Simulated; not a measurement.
# Worked example: self-consistent single point of HgF (I4/mmm, 4 atoms in the cell) in the unnamed code

Computed with LDA (PW92), default PAW files made with PBE (plane waves; the unnamed code).

Input as run:

Unnamed-code input:
```yaml
# HgF
crystal:
  lattice:
    - [-1.83496300, 1.83496300, 5.53931800]
    - [1.83496300, -1.83496300, 5.53931800]
    - [1.83496300, 1.83496300, -5.53931800]
  atoms:
    - { symbol: Hg, position: [0.88452000, 0.88452000, 0.00000000] }
    - { symbol: Hg, position: [0.11548000, 0.11548000, 0.00000000] }
    - { symbol: F, position: [0.68815000, 0.68815000, 0.00000000] }
    - { symbol: F, position: [0.31185000, 0.31185000, 0.00000000] }
basis:
  ecutwfc: 420.0
kpoints:
  mp_grid:
    grid: [9, 9, 9]
hamiltonian:
  xc: lda
  pseudopotentials:
    kind: paw
scf:
  occupations:
    method: fixed
output:
  forces: true
  eigenvalues: true
  stress: true
```

Output (repeated stretches shortened):

```
WARN dft: RAYON_NUM_THREADS=1 ignored (pool sized by the plan → 1); use --threads N
basis.fft_grid_basis auto: the FFT boxes are laid along the combinations [[1, 0, 1], [0, 1, 1], [0, 0, 1]] of the cell's own vectors, 3.670, 3.670 and 6.117 Å …
Pseudopotentials: kind: paw
Pseudopotential: Hg, paw, valence charge 20
Pseudopotential: F, paw, valence charge 7
Crystal: 4 atoms, lattice volume = 74.606 Å³
Basis set: ecut = 420 eV, 1439 PW (Γ), FFT grids on a1+a3, a2+a3, a3
Bands: 33, of which v1, the nominal top of the filled ones, is band 27 counted from 1 (26 counted from 0)
Symmetry: 16 space group operations
Space group: I4/mmm (ITA 139), of the structure as read, at distance tolerance 4.2e-5 Å
k-points: 75 of 729
PAW frozen core: Hg, regenerated for the run's functional, and the local potential with it
PAW frozen core: F, regenerated for the run's functional, and the local potential with it
Initial density: superposition of atomic densities (neutral atoms: chi_scale 0, normalization atom), corrected by the library's trained network
Initial wavefunctions: pseudopotential atomic-orbital guess
Eigensolver: davidson
Functional: x = slater, c = lda
SCF iter   1: F=—  HF=-28631.402014 eV  |F-HF|=—  |Δ(HF+E_count)|=         —  Δρ=2.00e-2  dr2=2.28e-1  ethr=1.77e-3  ⟨swp⟩=5.0  Hψ=8176  notcnv=0  defer=292
all-band conjugate gradients solve this SCF's bands
preconditioner: auto → Resta (q_TF=auto, 2.585 Å⁻¹)
SCF iter   2: F=—  HF=-28631.347398 eV  |F-HF|=—  |Δ(HF+E_count)|=   5.46e-2  Δρ=6.27e-3  dr2=1.44e-2  ethr=4.22e-4  ⟨swp⟩=2.0  Hψ=4657  notcnv=0  defer=293
SCF iter   3: F=—  HF=-28631.343794 eV  |F-HF|=—  |Δ(HF+E_count)|=   3.60e-3  Δρ=2.22e-3  dr2=3.10e-3  ethr=2.66e-5  ⟨swp⟩=2.4  Hψ=3973  notcnv=0  defer=300
SCF iter   4: F=—  HF=-28631.342875 eV  |F-HF|=—  |Δ(HF+E_count)|=   9.19e-4  Δρ=6.08e-4  dr2=3.10e-4  ethr=5.74e-6  ⟨swp⟩=2.9  Hψ=3671  notcnv=0  defer=298
SCF iter   5: F=—  HF=-28631.342807 eV  |F-HF|=—  |Δ(HF+E_count)|=   6.84e-5  Δρ=1.20e-4  dr2=1.33e-5  ethr=5.74e-7  ⟨swp⟩=2.3  Hψ=3552  notcnv=0  defer=121
SCF iter   6: F=—  HF=-28631.342811 eV  |F-HF|=—  |Δ(HF+E_count)|=   4.43e-6  Δρ=2.12e-5  dr2=4.59e-7  ethr=2.46e-8  ⟨swp⟩=2.1  Hψ=3474  notcnv=0  defer=106
SCF iter   7: F=-28631.342811 eV  HF=-28631.342811 eV  |F-HF|=5.81e-9  |Δ(HF+E_count)|=   1.76e-7  Δρ=5.82e-6  dr2=3.49e-8  ethr=1.85e-10  ⟨swp⟩=9.4  Hψ=11008  notcnv=0
SCF 1 converged in 7 iterations: F = -28631.342811 eV  dr2 = 3.49e-8
SCF converged after 7 iterations
Free energy (F): -28631.342811 eV
Harris-Foulkes:  -28631.342811 eV  (|F-HF|=5.81e-9)
Internal energy: -28631.342811 eV  (E = F + TS)
E sigma→0 (E₀):  -28631.342811 eV
Fermi energy:    7.198428 eV
--- Per-component energies (eV) ---
  E_band       = -1000.209778
  E_kinetic    = 1612.659537
  E_local      = -6970.378181  (includes V_loc(G=0)·N_el)
  E_nonlocal   = 315.211903
  E_hartree    = 2895.933500
  E_xc         = -590.097035
  E_vxc        = -720.965132  (∫ρ·V_xc dr)
  E_paw        = -19685.096739  (= ΣΔE_a)
  E_vpaw       = -1028.605927  (= ΣTr[D̂ρ^β])
  E_aug_tail   = 0.005430  (compensation charges beyond the density's cutoff)
  E_ewald      = -6210.959914
  E_core_change = 1.378689  (= ΣΔE_core)
  E_smearing   = -0.000000  (= −TS)
  E_closure    = 0.000000  (closes the sum)
  Σ components = -28631.342811   (vs F -28631.342811, Δ=0.00e0)
--- Forces (eV/Å), atoms counted from 1 ---
  atom   1  Hg    -0.00000000    -0.00000000    -0.18686882
  atom   2  Hg    -0.00000000    -0.00000000     0.18686882
  atom   3  F      0.00000000    -0.00000000     0.34770727
  atom   4  F      0.00000000     0.00000000    -0.34770727
  max |Σ_I F_I| component: 1.11e-16 eV/Å
--- Stress (GPa, compression-positive) ---
       -3.785788      -0.000000      -0.000000
       -0.000000      -3.785788       0.000000
        0.000000       0.000000      -9.334782
  P = ⅓ Tr σ = -5.6355 GPa (-56.355 kbar)
  The stress holds the Pulay correction. Without it, at fixed plane waves, as pw.x and ABINIT print it: P = -6.1247 GPa
--- Band table (eV; the first three rows and the last of 75) ---
  k-point 0: bands = ["-105.4621", "-105.4539", "-53.9483", "-53.7850", "-53.7267", "-53.7267", "-53.7125", "-53.7125", "-13.7748", "-13.3564", "0.7103", "2.3994", "2.3994", "2.5231", "2.6773", "2.6773", "2.6933", "3.0096", "3.0744", "3.2904", [...]
  k-point 1: bands = ["-105.4620", "-105.4539", "-53.9482", "-53.7850", "-53.7270", "-53.7270", "-53.7128", "-53.7127", "-13.7428", "-13.3720", "0.7387", "2.3090", "2.3608", "2.4907", "2.6000", "2.6226", "2.8777", "2.9169", "2.9622", "3.3118", [...]
  k-point 2: bands = ["-105.4620", "-105.4539", "-53.9479", "-53.7851", "-53.7279", "-53.7277", "-53.7135", "-53.7133", "-13.6631", "-13.4137", "0.7993", "2.0108", "2.3025", "2.3094", "2.6566", "2.7043", "2.7784", "2.8350", "3.0707", "3.3764", [...]
  k-point 74: bands = ["-105.4620", "-105.4539", "-53.9473", "-53.7860", "-53.7273", "-53.7270", "-53.7125", "-53.7122", "-13.7485", "-13.3698", "0.9173", "1.8888", "1.9546", "1.9638", "2.4623", "2.8075", "3.0495", "3.0715", "3.1574", "3.4943", [...]
```

The run converged in 7 iterations.

The starting cell comes from a database of computed structures (which also holds hypothetical and non-ambient phases and stackings), without a prior relaxation at this level. Its lattice was rescaled by up to half a per cent. Spin-orbit coupling is off. With a pressure of about -6 GPa the cell is away from its equilibrium volume at this level. The unnamed code's pressure includes its estimate of the finite-basis (Pulay) stress.
